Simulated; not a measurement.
# Σ41 (338) [1-10] symmetric tilt, annealed from start 1, in Si (diamond structure)

Prepared with LAMMPS with modified Tersoff potential of Kumagai et al. (Si.tersoff.mod): 40 ps at 1250 K, cooling over 40 ps and minimisation with the cell free along the normal, at the potential's lattice parameter; then scaled to the PBE one. Geometry as solved with PBE, support functions at accuracy medium on the grid of 420 eV run with the unnamed code.

The relaxation was stopped after a set number of steps, with force components up to 0.222 eV/Å left.

```xyz
704
Lattice="35.03 0.00 0.00 0.00 15.47 0.00 0.00 0.00 26.83" Properties=species:S:1:pos:R:3 pbc="T T T"
Si     0.19     0.14     1.23
Si     2.48     0.59     0.82
Si     2.43     1.58     3.04
Si     7.89    15.47     1.00
Si     9.32     0.05     2.88
Si     5.49     0.02     2.40
Si     5.34    -0.06     4.74
Si     3.02    -0.29     4.33
Si     1.83    -0.19     6.36
Si    15.83     2.72     0.62
Si    14.91     2.03     2.69
Si    12.55     1.93     2.59
Si    11.72     1.91     4.75
Si     9.43     1.90     4.38
Si     8.27     1.88     6.42
Si     5.96     1.88     5.95
Si     4.81     1.87     8.03
Si     2.46     1.78     7.62
Si     1.34     1.83     9.73
Si    21.34     0.01     2.44
Si    18.97     0.05     2.07
Si    17.95    -0.01     4.19
Si    15.60     0.02     3.79
Si    14.68    -0.02     5.99
Si    12.34    -0.02     5.85
Si    11.25    -0.03     7.88
Si     8.89    -0.04     7.62
Si     7.76    -0.02     9.73
Si     5.41    -0.03     9.30
Si     4.25    -0.06    11.40
Si     1.96    15.25    10.86
Si     0.87    15.05    12.96
Si    27.64     2.02     1.73
Si    25.39     2.65     1.72
Si    24.35     1.97     3.75
Si    21.99     1.95     3.58
Si    20.99     1.91     5.67
Si    18.64     1.90     5.39
Si    17.64     1.86     7.52
Si    15.32     1.88     7.21
Si    14.31     1.90     9.33
Si    11.99     1.89     8.97
Si    10.88     1.91    10.97
Si     8.52     1.92    10.95
Si     8.62     2.03    13.36
Si     3.94     1.83    12.85
Si    30.88    14.27     0.56
Si    30.68    15.02     2.92
Si    28.31    15.46     2.88
Si    27.42    15.46     5.07
Si    25.06    -0.06     4.80
Si    24.06    15.36     6.96
Si    21.69    -0.02     6.83
Si    20.66    15.41     8.94
Si    18.30    -0.04     8.78
Si    17.29    -0.03    10.96
Si    14.94    -0.03    10.55
Si    13.77     0.00    12.61
Si    11.42    -0.03    12.19
Si     9.84     0.07    13.93
Si    35.14     2.02     2.61
Si    33.85     1.86     4.60
Si    31.49     1.53     4.19
Si    30.50     1.69     6.41
Si    28.13     1.91     6.26
Si    27.12     1.95     8.42
Si    24.77     1.85     8.04
Si    23.66     1.74    10.06
Si    21.28     1.87    10.09
Si    20.21     1.95    12.22
Si    17.85     2.01    12.06
Si    16.69     2.70    14.06
Si    14.38     2.09    14.05
Si    34.52    15.40     5.86
Si    33.46    15.42     7.99
Si    31.14    15.22     7.60
Si    30.19    15.21     9.78
Si    27.85     0.02     9.62
Si    26.79     0.27    11.73
Si    24.52    15.38    11.23
Si    23.37     0.46    13.11
Si    21.10     0.00    13.14
Si    34.07     1.89     9.25
Si    33.15     1.96    11.44
Si    30.83     1.58    11.11
Si    30.35     0.75    13.33
Si    27.06     2.32    13.05
Si     6.40     1.85     1.27
Si    33.65    15.45    12.59
Si    11.43     0.03     1.75
Si    18.15     2.11     0.59
Si    22.67     0.07    27.34
Si     0.16     4.01     1.23
Si     2.43     4.48     0.78
Si     2.47     5.47     3.00
Si     8.83     5.14    26.64
Si     9.19     3.87     3.15
Si     6.86     3.76     2.57
Si     5.52     3.77     4.61
Si     3.16     3.55     4.19
Si     1.90     3.63     6.23
Si    15.85     5.20     0.64
Si    14.92     5.76     2.72
Si    12.56     5.76     2.67
Si    11.70     5.85     4.80
Si     9.42     5.88     4.32
Si     8.32     5.77     6.40
Si     6.03     5.68     5.94
Si     4.83     5.67     8.00
Si     2.53     5.64     7.33
Si     1.43     5.75     9.37
Si    21.29     3.88     2.43
Si    18.93     3.90     2.11
Si    17.95     3.86     4.25
Si    15.59     3.88     3.99
Si    14.65     3.86     6.12
Si    12.32     3.87     5.86
Si    11.26     3.85     7.91
Si     8.92     3.83     7.63
Si     7.82     3.85     9.76
Si     5.46     3.76     9.33
Si     4.21     3.73    11.37
Si     1.97     3.93    10.71
Si     0.77     3.63    14.13
Si    27.66     5.78     1.72
Si    25.41     5.10     1.70
Si    24.36     5.73     3.73
Si    22.00     5.80     3.58
Si    20.99     5.79     5.67
Si    18.64     5.81     5.38
Si    17.63     5.80     7.51
Si    15.32     5.83     7.20
Si    14.29     5.84     9.31
Si    11.97     5.84     8.94
Si    10.88     5.86    10.95
Si     8.52     5.82    10.93
Si     8.64     5.84    13.34
Si     4.11     5.72    12.65
Si    30.91     2.66     0.59
Si    30.78     3.41     2.98
Si    28.46     3.86     2.94
Si    27.42     3.87     5.10
Si    25.05     3.86     4.97
Si    24.04     3.85     7.06
Si    21.68     3.84     6.80
Si    20.59     3.75     8.86
Si    18.27     3.82     8.62
Si    17.30     3.89    10.75
Si    14.95     3.88    10.44
Si    13.82     3.92    12.50
Si    11.55     3.89    12.02
Si    10.02     3.94    13.75
Si     0.14     5.88     2.62
Si    33.86     5.73     4.61
Si    31.48     5.43     4.23
Si    30.47     5.56     6.47
Si    28.10     5.79     6.29
Si    27.08     5.84     8.46
Si    24.70     5.76     8.26
Si    23.48     5.60    10.30
Si    21.18     5.68    10.00
Si    20.43     5.70    12.22
Si    17.99     5.72    12.09
Si    16.72     5.18    14.05
Si    14.40     5.81    14.01
Si    34.53     3.79     5.85
Si    33.47     3.82     8.01
Si    31.12     3.62     7.71
Si    30.11     3.59     9.93
Si    27.76     3.90     9.64
Si    26.54     4.19    11.67
Si    24.33     3.61    11.26
Si    23.56     2.82    13.34
Si    21.35     3.74    13.25
Si    34.09     5.77     9.27
Si    33.12     5.75    11.49
Si    30.76     5.46    11.25
Si    30.10     4.58    13.46
Si    25.78     6.35    12.67
Si     6.81     5.64     1.13
Si    33.71     3.88    12.87
Si    11.36     3.86     2.00
Si    18.17     5.81     0.64
Si    22.47     3.95    27.25
Si     0.16     7.88     1.26
Si     2.38     8.31     0.67
Si     3.06     9.38     2.74
Si     9.15     7.50    26.67
Si     9.23     7.76     2.79
Si     6.81     7.68     2.46
Si     5.57     7.56     4.58
Si     3.27     7.46     4.08
Si     1.95     7.56     6.09
Si    15.85    10.47     0.60
Si    14.96     9.77     2.68
Si    12.61     9.68     2.63
Si    11.70     9.72     4.73
Si     9.43     9.68     4.18
Si     8.29     9.60     6.24
Si     5.98     9.56     5.83
Si     4.82     9.56     7.92
Si     2.49     9.48     7.40
Si     1.33     9.58     9.45
Si    21.34     7.76     2.44
Si    18.97     7.80     2.07
Si    17.96     7.74     4.19
Si    15.62     7.77     3.80
Si    14.69     7.76     5.99
Si    12.35     7.80     5.86
Si    11.25     7.77     7.87
Si     8.90     7.73     7.58
Si     7.78     7.72     9.68
Si     5.44     7.64     9.22
Si     4.29     7.69    11.30
Si     2.03     7.69    10.59
Si     0.95     7.40    12.62
Si    27.65     9.74     1.73
Si    25.39    10.37     1.73
Si    24.36     9.70     3.75
Si    21.99     9.69     3.60
Si    20.98     9.66     5.69
Si    18.63     9.65     5.40
Si    17.64     9.64     7.54
Si    15.32     9.66     7.23
Si    14.26     9.66     9.34
Si    11.91     9.70     9.02
Si    10.74     9.73    11.02
Si     8.38     9.74    10.75
Si     7.17    10.38    12.70
Si     4.92     9.67    12.54
Si    30.89     6.52     0.57
Si    30.69     7.26     2.94
Si    28.32     7.72     2.89
Si    27.41     7.72     5.08
Si    25.06     7.70     4.85
Si    24.04     7.68     7.03
Si    21.67     7.71     6.82
Si    20.58     7.65     8.89
Si    18.25     7.71     8.76
Si    17.31     7.73    10.97
Si    14.96     7.74    10.55
Si    13.78     7.83    12.60
Si    11.43     7.81    12.17
Si     9.86     7.81    13.93
Si     0.38     9.76     2.61
Si    33.96     9.58     4.54
Si    31.56     9.24     4.16
Si    30.52     9.38     6.37
Si    28.14     9.64     6.26
Si    27.13     9.67     8.43
Si    24.74     9.55     8.32
Si    23.60     9.38    10.42
Si    21.28     9.55    10.03
Si    20.44     9.61    12.22
Si    18.01     9.72    12.11
Si    16.75    10.40    14.06
Si    14.42     9.80    14.02
Si    34.57     7.65     5.84
Si    33.45     7.66     7.99
Si    31.10     7.50     7.74
Si    30.09     7.48    10.01
Si    27.75     7.77     9.69
Si    27.00     8.21    11.92
Si    23.71     7.38    11.83
Si    25.81    10.26    12.65
Si    21.56     7.63    12.99
Si    34.00     9.61     9.25
Si    32.97     9.68    11.45
Si    30.61     9.53    11.14
Si    29.05     8.00    13.14
Si    29.31    10.80    12.74
Si     5.56     9.63     1.70
Si    33.65     7.77    12.68
Si    11.55     7.73     1.90
Si    18.17     9.85     0.59
Si    22.67     7.80    27.35
Si     0.16    11.73     1.24
Si     2.41    12.22     0.76
Si     2.45    13.22     3.02
Si     9.07    12.45    26.96
Si     9.14    11.63     2.80
Si     6.69    11.59     2.52
Si     5.51    11.57     4.62
Si     3.18    11.34     4.17
Si     1.93    11.40     6.18
Si    15.86    12.95     0.62
Si    14.89    13.50     2.70
Si    12.53    13.56     2.55
Si    11.67    13.56     4.69
Si     9.38    13.56     4.18
Si     8.29    13.55     6.27
Si     5.98    13.48     5.93
Si     4.83    13.49     8.00
Si     2.52    13.33     7.49
Si     1.42    13.36     9.55
Si    21.29    11.62     2.45
Si    18.94    11.64     2.12
Si    17.95    11.61     4.25
Si    15.60    11.64     3.98
Si    14.66    11.61     6.11
Si    12.35    11.65     5.83
Si    11.24    11.61     7.85
Si     8.92    11.57     7.38
Si     7.78    11.58     9.42
Si     5.43    11.52     9.16
Si     4.25    11.53    11.24
Si     1.97    11.41    10.76
Si     1.05    11.17    12.93
Si    27.66    13.51     1.73
Si    25.41    12.81     1.71
Si    24.37    13.42     3.75
Si    22.00    13.53     3.60
Si    20.99    13.52     5.69
Si    18.64    13.54     5.41
Si    17.65    13.53     7.55
Si    15.33    13.55     7.24
Si    14.26    13.53     9.34
Si    11.91    13.52     9.02
Si    10.75    13.52    11.02
Si     8.38    13.43    10.75
Si     7.17    12.83    12.71
Si     4.90    13.44    12.54
Si    30.91    10.40     0.57
Si    30.79    11.13     2.95
Si    28.47    11.58     2.94
Si    27.43    11.58     5.09
Si    25.05    11.54     5.02
Si    24.06    11.50     7.14
Si    21.70    11.58     6.84
Si    20.70    11.56     8.94
Si    18.34    11.58     8.68
Si    17.32    11.57    10.79
Si    14.94    11.59    10.50
Si    13.73    11.63    12.53
Si    11.38    11.63    12.22
Si    10.03    11.69    14.14
Si     0.12    13.62     2.60
Si    33.86    13.47     4.60
Si    31.50    13.17     4.14
Si    30.50    13.30     6.33
Si    28.13    13.52     6.24
Si    27.13    13.56     8.41
Si    24.76    13.44     8.23
Si    23.78    13.32    10.40
Si    21.40    13.49    10.08
Si    20.42    13.43    12.21
Si    18.00    13.44    12.07
Si    16.75    12.89    14.04
Si    14.42    13.50    13.98
Si    34.57    11.51     5.80
Si    33.50    11.52     7.93
Si    31.19    11.37     7.49
Si    30.21    11.36     9.62
Si    27.86    11.64     9.54
Si    27.39    11.79    11.86
Si    23.80    11.32    11.80
Si    23.56    14.23    14.67
Si    21.65    11.53    12.99
Si    34.15    13.48     9.14
Si    33.20    13.50    11.28
Si    30.92    13.23    10.88
Si    30.64    12.61    13.16
Si    27.27    13.86    13.05
Si     6.34    13.64     1.28
Si    33.78    11.61    12.61
Si    11.48    11.58     1.85
Si    18.18    13.55     0.64
Si    22.48    11.68    27.27
Si    34.09     0.34    25.99
Si     3.05     2.49    26.40
Si     1.95     2.43    24.29
Si     8.56     0.20    25.15
Si     6.08     0.19    24.90
Si     4.92     0.24    22.80
Si     2.56     0.46    23.09
Si     1.47     0.42    20.98
Si    14.50     2.17    25.50
Si    12.04     2.19    25.58
Si    11.22     2.16    23.40
Si     8.90     2.13    23.74
Si     7.86     2.11    21.54
Si     5.49     2.15    21.55
Si     4.44     2.13    19.40
Si     2.08     2.32    19.74
Si     0.92     2.39    17.68
Si    21.04     0.15    25.65
Si    18.71     0.11    26.06
Si    17.57     0.19    23.98
Si    15.22     0.20    24.35
Si    14.22     0.17    22.18
Si    11.87     0.19    22.30
Si    10.91     0.19    20.17
Si     8.54     0.20    20.26
Si     7.56     0.15    18.05
Si     5.18     0.15    18.23
Si     4.10     0.14    16.11
Si     1.79     0.62    16.34
Si     1.77     1.46    14.02
Si    28.68     2.34    26.46
Si    23.86     2.06    26.89
Si    24.01     2.12    24.52
Si    21.64     2.08    24.44
Si    20.56     2.08    22.42
Si    18.24     2.08    22.75
Si    17.17     2.05    20.65
Si    14.86     2.07    20.93
Si    13.96     2.08    18.75
Si    11.61     2.11    19.01
Si    10.59     2.10    16.92
Si     8.22     2.16    17.03
Si     7.13     2.74    15.01
Si     4.86     2.10    14.99
Si    31.81     0.67    26.36
Si    30.72     0.50    24.27
Si    28.50     0.41    25.05
Si    27.15     0.35    23.01
Si    24.79     0.21    23.41
Si    23.68     0.21    21.27
Si    21.30     0.16    21.36
Si    20.18     0.13    19.35
Si    17.85     0.15    19.44
Si    17.02     0.11    17.20
Si    14.68     0.15    17.56
Si    13.65     0.14    15.43
Si    11.29     0.17    15.78
Si    34.67     2.29    24.73
Si    33.59     2.30    22.61
Si    31.27     2.41    23.03
Si    30.02     2.35    21.04
Si    27.72     2.28    21.68
Si    26.56     2.26    19.56
Si    24.27     2.14    20.04
Si    23.09     2.16    18.01
Si    20.79     2.09    18.31
Si    20.03     2.15    16.15
Si    17.68     2.14    16.14
Si    34.14     0.38    21.33
Si    32.91     0.42    19.25
Si    30.53     0.44    19.71
Si    29.28     0.41    17.66
Si    26.95     0.35    18.20
Si    25.58     0.35    16.10
Si    23.21     0.14    16.76
Si    21.09     0.17    15.47
Si    33.53     2.34    17.99
Si    32.21     2.34    15.96
Si    29.86     2.37    16.44
Si    29.15     2.55    14.15
Si    25.47     2.37    14.79
Si     5.33     2.14    26.02
Si    32.37     0.41    14.55
Si    10.99     0.19    26.27
Si    34.08     4.22    25.98
Si     3.05     6.34    26.35
Si     1.95     6.29    24.25
Si     8.12     4.22    24.59
Si     5.82     4.08    24.77
Si     4.79     4.12    22.67
Si     2.48     4.33    23.00
Si     1.43     4.32    20.86
Si    14.63     5.87    25.48
Si    12.24     5.93    25.55
Si    11.21     5.97    23.42
Si     8.84     6.11    23.45
Si     7.83     6.09    21.33
Si     5.46     6.07    21.53
Si     4.41     6.06    19.38
Si     2.03     6.24    19.56
Si     0.84     6.30    17.42
Si    20.97     4.03    25.50
Si    18.69     3.99    25.92
Si    17.55     4.02    23.87
Si    15.19     4.00    24.16
Si    14.19     4.03    22.04
Si    11.86     4.06    22.23
Si    10.87     4.04    20.12
Si     8.51     4.05    20.36
Si     7.47     4.03    18.25
Si     5.06     4.08    18.23
Si     3.91     4.02    16.10
Si     1.49     4.25    16.35
Si     1.79     5.19    12.75
Si    28.67     6.19    26.44
Si    23.89     5.82    26.90
Si    24.02     5.97    24.52
Si    21.65     5.99    24.44
Si    20.55     6.00    22.44
Si    18.22     5.98    22.76
Si    17.18     5.99    20.66
Si    14.87     5.99    20.93
Si    13.94     5.97    18.77
Si    11.59     5.96    19.00
Si    10.57     5.91    16.91
Si     8.20     5.88    17.00
Si     7.14     5.17    14.99
Si     4.88     5.82    14.89
Si    31.80     4.53    26.36
Si    30.73     4.36    24.27
Si    28.50     4.26    25.03
Si    27.16     4.20    23.00
Si    24.78     4.06    23.38
Si    23.67     4.07    21.26
Si    21.30     4.05    21.41
Si    20.18     4.04    19.40
Si    17.86     4.02    19.58
Si    17.01     4.02    17.40
Si    14.64     4.03    17.63
Si    13.63     3.99    15.50
Si    11.27     4.00    15.74
Si    34.67     6.17    24.73
Si    33.59     6.18    22.60
Si    31.28     6.28    23.05
Si    30.03     6.21    21.07
Si    27.73     6.15    21.69
Si    26.56     6.13    19.58
Si    24.27     6.02    20.09
Si    23.07     6.01    18.09
Si    20.77     5.99    18.29
Si    20.10     6.00    16.09
Si    17.72     5.88    16.10
Si    34.14     4.24    21.35
Si    32.92     4.24    19.31
Si    30.56     4.28    19.78
Si    29.36     4.29    17.73
Si    27.02     4.21    18.24
Si    25.68     4.24    16.20
Si    23.36     4.13    16.75
Si    21.23     4.05    15.52
Si    33.53     6.16    18.06
Si    32.30     6.19    16.05
Si    29.98     6.27    16.59
Si    28.79     6.15    14.58
Si    26.43     6.11    14.94
Si     5.35     5.96    26.08
Si    32.18     4.29    14.61
Si    11.07     4.16    26.57
Si    34.08     8.09    26.00
Si     2.94    10.24    26.30
Si     1.88    10.17    24.20
Si     8.12     8.02    24.63
Si     5.81     7.95    24.89
Si     4.80     8.00    22.74
Si     2.47     8.20    22.98
Si     1.41     8.16    20.84
Si    14.60     9.90    25.45
Si    12.20     9.91    25.49
Si    11.21     9.84    23.37
Si     8.86     9.95    23.54
Si     7.83     9.92    21.36
Si     5.45     9.91    21.51
Si     4.40     9.91    19.35
Si     2.00    10.07    19.56
Si     0.65    10.20    17.54
Si    21.04     7.89    25.66
Si    18.71     7.83    26.06
Si    17.57     7.89    23.98
Si    15.24     7.88    24.35
Si    14.22     7.89    22.17
Si    11.88     7.89    22.28
Si    10.90     7.89    20.15
Si     8.53     7.99    20.15
Si     7.53     7.94    17.97
Si     5.15     7.96    18.19
Si     4.37     7.81    15.99
Si     0.52     8.33    16.06
Si     1.68     9.10    14.11
Si    28.68    10.08    26.45
Si    23.87     9.79    26.90
Si    24.02     9.86    24.53
Si    21.66     9.81    24.46
Si    20.56     9.82    22.46
Si    18.24     9.81    22.78
Si    17.19     9.79    20.68
Si    14.89     9.80    20.96
Si    14.00     9.80    18.79
Si    11.66     9.81    19.07
Si    10.71     9.77    16.98
Si     8.35     9.83    16.80
Si     8.62     9.79    14.42
Si     3.89     9.68    14.71
Si    31.80     8.40    26.36
Si    30.72     8.24    24.27
Si    28.50     8.14    25.05
Si    27.16     8.08    23.01
Si    24.80     7.94    23.42
Si    23.68     7.94    21.30
Si    21.30     7.92    21.37
Si    20.16     7.93    19.36
Si    17.84     7.89    19.45
Si    17.02     7.87    17.21
Si    14.67     7.88    17.57
Si    13.67     7.79    15.44
Si    11.31     7.82    15.78
Si    34.62    10.03    24.70
Si    33.56    10.05    22.58
Si    31.26    10.17    23.03
Si    30.02    10.13    21.03
Si    27.73    10.02    21.69
Si    26.56     9.99    19.60
Si    24.27     9.87    20.08
Si    23.13     9.81    18.04
Si    20.82     9.81    18.21
Si    20.21     9.80    15.96
Si    17.80     9.84    16.11
Si    34.11     8.12    21.31
Si    32.89     8.15    19.26
Si    30.57     8.15    19.83
Si    29.34     8.14    17.84
Si    27.00     8.07    18.26
Si    25.75     8.04    16.15
Si    23.43     7.89    16.72
Si    21.41     7.84    15.33
Si    33.37    10.18    18.04
Si    32.24    10.07    15.93
Si    29.96    10.01    16.55
Si    28.63     9.73    14.67
Si    26.34    10.02    14.97
Si     5.23     9.84    26.17
Si    33.31     8.10    15.07
Si    11.42     7.92    26.43
Si    34.08    11.96    25.98
Si     3.01    14.09    26.36
Si     1.92    14.01    24.26
Si     8.17    11.80    24.83
Si     5.83    11.75    24.89
Si     4.81    11.83    22.75
Si     2.48    12.07    22.96
Si     1.41    12.03    20.82
Si    14.64    13.66    25.48
Si    12.25    13.79    25.51
Si    11.25    13.68    23.40
Si     8.91    13.77    23.70
Si     7.88    13.75    21.47
Si     5.50    13.76    21.58
Si     4.46    13.73    19.41
Si     2.08    14.00    19.67
Si     0.94    14.13    17.55
Si    20.99    11.77    25.52
Si    18.70    11.73    25.93
Si    17.56    11.78    23.88
Si    15.20    11.78    24.15
Si    14.20    11.77    22.03
Si    11.86    11.77    22.22
Si    10.88    11.77    20.10
Si     8.51    11.84    20.17
Si     7.53    11.78    17.93
Si     5.13    11.80    18.14
Si     3.86    11.70    16.09
Si     1.51    12.15    16.42
Si     1.62    13.09    14.18
Si    28.66    13.93    26.44
Si    23.90    13.56    26.91
Si    24.03    13.71    24.53
Si    21.66    13.72    24.44
Si    20.56    13.72    22.45
Si    18.23    13.74    22.77
Si    17.20    13.72    20.66
Si    14.89    13.73    20.95
Si    14.00    13.71    18.78
Si    11.67    13.73    19.08
Si    10.71    13.70    16.99
Si     8.35    13.70    16.82
Si     8.59    13.58    14.42
Si     3.90    13.60    14.69
Si    31.80    12.28    26.36
Si    30.73    12.12    24.26
Si    28.50    12.01    25.03
Si    27.16    11.95    23.00
Si    24.79    11.80    23.39
Si    23.67    11.80    21.29
Si    21.31    11.77    21.42
Si    20.20    11.71    19.39
Si    17.89    11.74    19.60
Si    17.10    11.71    17.41
Si    14.74    11.74    17.67
Si    13.76    11.70    15.54
Si    11.46    11.74    15.95
Si    34.64    13.90    24.71
Si    33.57    13.92    22.59
Si    31.25    14.03    23.01
Si    29.98    14.00    21.02
Si    27.70    13.91    21.68
Si    26.55    13.87    19.55
Si    24.27    13.74    20.08
Si    23.06    13.67    18.08
Si    20.77    13.64    18.28
Si    20.13    13.58    16.06
Si    17.74    13.57    16.10
Si    34.11    12.00    21.32
Si    32.86    12.10    19.29
Si    30.52    12.08    19.73
Si    29.33    12.02    17.65
Si    27.03    11.92    18.27
Si    25.74    11.90    16.24
Si    23.43    11.75    16.76
Si    21.48    11.74    15.32
Si    33.56    14.00    17.97
Si    32.28    13.96    15.94
Si    29.92    13.97    16.40
Si    29.32    14.24    14.10
Si    25.84    13.82    14.88
Si     5.29    13.74    26.02
Si    32.47    12.03    14.55
Si    11.30    11.87    26.41
```
